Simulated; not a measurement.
Defect migration in fcc Ag: interstitial O, neutral cell. The step: several atoms move together, O the farthest; the atom moves 2.07 Å along (0.00, 0.50, 0.00) of the unit cell; the moving atom starts with neighbours 4 Ag at 2.11 Å and ends with 4 Ag at 2.11 Å. A PBE band (plane-wave PAW, a 3×3×3 k-point mesh shifted by half a step, 32 host sites, 17 SCF runs with any check of the saddle's order, static, no finite-size correction) gives a forward barrier of 0.46 eV. The saddle point's order was not checked, and it lies on a symmetry element of the cell, where a band can be held. Sites that were not tried may lie lower. The start lies 0.21 eV above the lowest site run (PBE).

Single points at the band's start and saddle point can refine it. Rough cost of one point, in units of the band's mean SCF on the same machine:

| Level | Cost of one point |
|---|---|
| PBE, a 4×4×4 k-point mesh shifted by half a step | about 2 |
| r2SCAN at 500 eV, a 3×3×3 k-point mesh shifted by half a step | under 2 |

**Question.** Which of these move the barrier by more than 0.1 eV, and how far does each move it?

**Answer.** Not one does. PBE, a 4×4×4 k-point mesh shifted by half a step: -0.03 eV; r2SCAN at 500 eV, a 3×3×3 k-point mesh shifted by half a step: -0.02 eV. Each functional is compared with PBE at the same k-points.

The program is a code for electronic structure.
